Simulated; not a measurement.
**GaS: Se on a S site, symmetric start**

Base system: a 16-atom supercell of GaS in the beta-GaS type structure (space group P6_3/mmc, No. 194; a = 3.591 Å, c = 15.449 Å; layered, stacked along the Cartesian z axis) at its relaxed geometry.

The change: one S atom is replaced by Se, atoms relaxed at fixed cell.

Calculations: PBE-D3(BJ), spin-orbit coupling left out. Settings: 4×7×2 k-points, 0.01 eV Fermi–Dirac smearing.

```json
{
 "pressure": "0.7 GPa (base 0.0 GPa)",
 "energy_gained_by_relaxation": "0.15 eV"
}
```

Final structure:

```xyz
16
Lattice="5.3860 -3.1096 0.0000 1.7953 3.1096 0.0000 0.0000 0.0000 15.4487" Properties=species:S:1:pos:R:3 pbc="T T T"
Ga     5.3851    -1.0360     2.6151
Ga     1.7900    -1.0334     2.6153
Ga     1.8193     1.0227    10.4043
Ga     5.3709     1.0452    10.4172
Ga     1.8019     1.0328    12.8481
Ga     5.3863     1.0364    12.8561
Ga     5.3839    -1.0353     5.0593
Ga     1.7871    -1.0318     5.0609
Se     5.3883    -1.0379     9.1613
S      1.8036    -1.0413     9.3170
S      1.7927     1.0380     1.5285
S      5.3825     1.0385     1.5340
S      1.7918     1.0386     6.1537
S      5.3790     1.0405     6.1418
S      5.3916    -1.0398    13.9347
S      1.7962    -1.0370    13.9423
```

The cell is small, so the values are those of an ordered compound at a high defect concentration; dilute-limit values will differ. The defect started on the symmetric site and kept its symmetry, so it may sit on a saddle. Seeded moments were not kept for Se on a S site. The defect cell is spin-polarised and ends with 0.0 μB.
